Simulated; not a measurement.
The parent structure is KNbO₃ in the cubic perovskite structure (space group Pm-3m, No. 221; a = 4.0266 Å). Axes: x, y, z lie along the cube axes.

(Cell as relaxed with PBE.)

Levels (PAW, earlier PAW set): PBE (420 eV, no SOC); r2SCAN (500 eV, without spin-orbit coupling).

Each level relaxes its own structure.

```csv
base,PBE,r2SCAN
volume per atom,13.06 Å³,12.76 Å³
lattice parameter a,4.027 Å,3.996 Å
band gap,1.53 eV,1.95 eV
```

Perturbation: tensile biaxial strain of 1.19 % in the plane normal to [110], as in epitaxy on a mismatched substrate; the out-of-plane cell vector and the atoms relax.

```json
[
 {"quantity": "shift of the gap caused by the change", "PBE": "-0.07 eV", "r2SCAN": "(withheld)"},
 {"quantity": "energy relative to the base (free energy F)", "PBE": "+4.0 meV/atom", "r2SCAN": "(withheld)"},
 {"quantity": "pressure (mean of the normal stresses, compression positive)", "PBE": "-26.9 kbar", "r2SCAN": "(withheld)"}
]
```

Q: Predict the r2SCAN column.

A: 
- shift of the gap caused by the change, r2SCAN: -0.08 eV
- energy relative to the base (free energy F), r2SCAN: +4.3 meV/atom
- pressure (mean of the normal stresses, compression positive), r2SCAN: -29.7 kbar

PBE's energy relative to the base lies 0.3 meV/atom below r2SCAN's; PBE's pressure lies 2.8 kbar above r2SCAN's. Neither level is exact; r2SCAN is the comparison here, not a measurement.

No phonon test of stability was made. Many cubic perovskites are stable only at high temperature; tilts and polar distortions were not tested. This is not the structure that KNbO3 has at room temperature and ambient pressure.
